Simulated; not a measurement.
(GaN)4/(InN)5 zinc blende (111) superlattice on GaN (GaN and InN held in this type, which need not be the stable form)

A (111) superlattice of 4 double layers of GaN and 5 of InN (both in the zinc blende type), in-plane lattice that of GaN; the cell holds Ga4N9In5 (GaN and InN held in this type, which need not be the stable form).

Level of theory: PBE (plane waves to 420 eV, PAW). Scalar-relativistic, without spin–orbit coupling; PBE gaps are too small against experiment. Its k-point mesh 12×12×1, Fermi–Dirac width 0.01 eV.

The period comes out as 26.05 Å and the in-plane lattice vector comes out as 3.216 Å. The strain of bulk InN held on this lattice, in plane and along the normal comes out as -9.91 %, then +6.53 % and the PBE gap of the superlattice over the mesh and listed points off it is under 0.05 eV, a closing that PBE's small gaps can cause. The slope of the mean potential energy in GaN is +9.9 MV/cm × e and the slope of the mean potential energy in InN comes out as -6.0 MV/cm × e.

```
CELL_PARAMETERS angstrom
      3.21632     0.00000     0.00000
     -1.60816     2.78542     0.00000
      0.00000     0.00000    26.05028
ATOMIC_POSITIONS crystal
  Ga 0.00000 0.00000 0.99880
  N  0.00000 0.00000 0.07372
  Ga 0.33333 0.66667 0.09980
  N  0.33333 0.66667 0.17462
  Ga 0.66667 0.33333 0.20074
  N  0.66667 0.33333 0.27557
  Ga 0.00000 0.00000 0.30165
  N  0.00000 0.00000 0.37547
  In 0.33333 0.66667 0.41245
  N  0.33333 0.66667 0.49433
  In 0.66667 0.33333 0.53167
  N  0.66667 0.33333 0.61359
  In 0.00000 0.00000 0.65092
  N  0.00000 0.00000 0.73288
  In 0.33333 0.66667 0.77016
  N  0.33333 0.66667 0.85216
  In 0.66667 0.33333 0.88945
  N  0.66667 0.33333 0.97292
```
